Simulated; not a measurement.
Base system: Rb in the bcc (W type) structure (space group Im-3m, No. 229).

```
CELL_PARAMETERS angstrom
     -2.83551     2.83551     2.83551
      2.83551    -2.83551     2.83551
      2.83551     2.83551    -2.83551
ATOMIC_POSITIONS crystal
  Rb 0.00000 0.00000 0.00000
```

The other end (x = 1) is Li in the bcc (W type) structure (space group Im-3m, No. 229): 20.27 Å³/atom, gap zero.

All numbers come from PBE, PAW, 420 eV (no spin-orbit coupling).

Before the change:

The volume per atom is 91.19 Å³.

It is then changed as follows: a fraction x = 0.667 of the Rb sites is given to Li, ordered in a cell of 3 atoms (starting symmetry I4/mmm) and fully relaxed.

Tabulated Pauling electronegativity and covalent radius: Rb 0.82, 2.20 Å; Li 0.98, 1.28 Å.

Starting cell:

```xyz
3
Lattice="0.0000 -4.4449 0.0000 0.0000 0.0000 -4.4449 6.6673 2.2224 2.2224" Properties=species:S:1:pos:R:3 pbc="T T T"
Li     0.0000     0.0000     0.0000
Rb     4.4449     0.0000     0.0000
Li     2.2224    -2.2224    -2.2224
```

Task: What happens to the mixing energy and volume per atom?

Result: The mixing energy comes out as +0.15 eV/atom (to 0.01 eV only: unlike meshes or grids); the volume per atom drops by 51.38 Å³, from 91.19 Å³ to 39.81 Å³.

Each cell is one ordered arrangement of few atoms, which overstates ordering effects compared with a random alloy. Stability against distortions was not tested. All final runs are without spin polarisation. An odd electron count without spin: RbLi2.
